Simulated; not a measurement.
Rock-salt ZnO (high-pressure phase), treated with HSE06 (plane waves, PAW).

Settings: plane-wave cutoff 460 eV, 10×10×10 k mesh, Fermi–Dirac smearing 0.01 eV, scalar-relativistic PAW data made under PBE.

Pressure at four volumes; x = ln(V/9.741 Å³). One pressure is withheld.

```csv
V (Å³/atom),x,P (GPa)
9.271,-0.0495,?
9.515,-0.0235,5.05
9.741,0.0000,0.35
10.247,0.0506,-8.26
```

Question: Pass a parabola P(x) through the three rows shown, estimate the bulk modulus and its pressure derivative near zero pressure, and predict the withheld pressure.

Answer: Slopes between the rows: (0.35 − (5.05))/(0.0000 − (-0.0235)) = -200.00 and (-8.26 − (0.35))/(0.0506 − (0.0000)) = -170.16 GPa. Their difference over the span 0.0741 is c = 29.84/0.0741 = 402.7 GPa, so P(x) = 5.05 + (-200.00)(x − (-0.0235)) + 402.7 (x − (-0.0235))(x − (0.0000)). At the middle row B = −dP/dx = −[-200.00 + 402.7 × 0.0235] = 190.5 GPa, and B′ = dB/dP = 2c/B = 4.2. At x = -0.0495 the parabola gives 10.77 GPa; the run gives 10.84 GPa. The Birch–Murnaghan fit to the energies at all volumes has B0 = 189 GPa and B′ = 4.5.

Note: the relaxation could not lower the start's symmetry, so the cell can be a saddle point above a distorted one.
